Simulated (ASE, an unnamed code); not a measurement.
One thermal frame of Si2Ni, cell Si64Ni32, brought to this temperature after a much hotter stage [in the CHGNet run: it was liquid; mean temperature 1361 K (target 1370 K); density 4.32 g/cm³, volume +11 % from the start crystal's; mean pressure 0.5 GPa against a target of 0], 1370 K, computed in the unnamed code (plane waves, PAW) at several levels on the same positions and k-sampling (one point, (1/4, 1/4, 1/4)); no spin polarisation or spin-orbit coupling.

The frame comes from MD with CHGNet (ASE). The base level is PBE (cutoff 420 eV), whose static pressure on this k-sampling is 3.4 GPa. On the run's last frame a denser k-mesh moved the forces by 0.054 eV/Å rms, the static pressure by 0.00 GPa and the free energy by 1 meV/atom, which is about how far such values are converged. That check is the base level's. Differences between levels on one k-sampling err less than the absolute values. Cutoffs of the other levels: 500 eV for r2SCAN, the files' default (420 eV for most) otherwise. Volume per atom 14.71 Å³.

```tsv
level	static pressure less the base's (GPa)	rms force change from the base (eV/Å)	cost
PBE	0	0	(base)
r2SCAN	?	0.10	around 17 core-minutes (rough)
```

Task: What belongs in the gaps?

Result: 
- r2SCAN, static pressure less the base's (GPa): -2.9

The unnamed code is an electronic-structure program.
